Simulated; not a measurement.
# SnSe2: transverse stress against strain

SnSe2 (1T layered, P-3m1, 23.863 Å³/atom at rest, c along z) under a strain ε along a direction in the basal plane (axis x), the other axes held. PBEsol-D3(BJ) in a plane-wave DFT program (PAW, default set), 420 eV, 10×10×6 Γ-centred mesh, Fermi-Dirac smearing 0.05 eV; ions are relaxed within the symmetry of each cell. Stress is positive for a compressed cell.

Here s stands for strain and y for stress zz.

```csv
strain (%),stress zz (GPa)
-3.00,?
-1.50,0.43
-1.00,0.29
-0.50,0.14
0.00,0.00
0.50,-0.15
1.00,-0.29
1.50,-0.44
```

Using a straight line, estimate the missing y at s = -3.00 from the other rows, showing the fit.

Means: s 0, y -0.003. About the means, the sum of products is -2.0300 and the sum of squares of s is 7.0000; the slope is their ratio. Least squares gives y = -0.003 - 0.2900·s. Residuals (row less fit): -0.002, 0.003, -0.002, 0.003, -0.002, 0.003, -0.002; standard error 0.003 (degrees of freedom: 5). The slope gives the elastic constant C13 = 29 ± 0.1 GPa. At the withheld row, y = -0.003 - 0.2900 × (-3.0) = 0.867 GPa. The calculation gives 0.92 GPa, 0.053 GPa above the prediction (3.9 % of the range of y in the table). The row lies outside the fitted rows, so this is an extrapolation. The fitted rows scatter only by rounding.

One order more doesn't follow all runs of the series either: the slope changes along it. This level leaves no gap over 0.05 eV at strain -3.00, -1.50, -1.00, -0.50, 0.00, 0.50, 1.00, 1.50, where the mesh may be coarse. Real SnSe2 is a semiconductor, and its measured c is clearly longer than the 5.74 Å relaxed here: this level binds the layers too tightly, so the stresses and C13 are those of an overbound, gapless cell. Rows are the converged runs of the series near zero and its far end; series whose fitted rows scatter by over a few per cent of the range, as at a crossing or softening among them, aren't shown in this form. Most that stay on the fit to the last digits aren't either.
